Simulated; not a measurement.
Consider NaF in the rock salt structure (space group Fm-3m, No. 225; a = 4.701 Å). Axes: x, y, z lie along the cube axes.

Calculations: unnamed code, PBE, PAW, cutoff 420 eV, no spin-orbit coupling.

Modification: tensile biaxial strain of 1.25 % in the plane normal to [111], as in epitaxy on a mismatched substrate; the out-of-plane cell vector and the atoms relax.

Task: What does the calculation give for the out-of-plane strain and energy relative to the base after the change?

Result: The out-of-plane strain is -0.83 %; the energy grows by 1.1 meV/atom.

No phonon test of stability was made.
